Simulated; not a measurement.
**CoAs: response to strain**

Base system: CoAs (space group Pnma, No. 62; a = 5.238 Å, b = 3.428 Å, c = 5.725 Å; non-magnetic; a cell from a computed database, its experimental status unchecked). Axes: x, y, z lie along a, b, c of the conventional cell.

Strains are applied to the cell and any free atomic positions relax.

Level of theory: plane-wave PAW DFT at the PBEsol level (unnamed code 420 eV), without spin-orbit coupling.

Notes on the quantities. pressure: mean of the normal stresses, compression positive; energy relative to the base: free energy F.

```json
[
 {"variant": "base", "pressure": "0.0 GPa", "energy relative to the base": "0 meV/atom", "shortest interatomic distance": "2.278 Å", "space group": "Pnma (No. 62)"},
 {"variant": "isotropic strain −0.37 %", "pressure": "2.1 GPa", "energy relative to the base": "+0.9 meV/atom", "shortest interatomic distance": "2.272 Å", "space group": "Pnma (No. 62)"},
 {"variant": "uniaxial strain ε_zz = +2.17 %", "pressure": "-3.3 GPa", "energy relative to the base": "+4.5 meV/atom", "shortest interatomic distance": "2.290 Å", "space group": "Pnma (No. 62)"},
 {"variant": "tensor shear ε_xy = −1.69 %", "pressure": "0.3 GPa", "energy relative to the base": "+5.4 meV/atom", "shortest interatomic distance": "2.278 Å", "space group": "P2_1/c (No. 14)"}
]
```

Without a gap, meshes like the base's 9×14×8 leave anisotropic stresses uncertain by several tenths of a GPa, and small strain energies with them. Whether these cells are dynamically stable was not tested. Seeded moments were not kept for the base. The final runs are not spin-polarised.
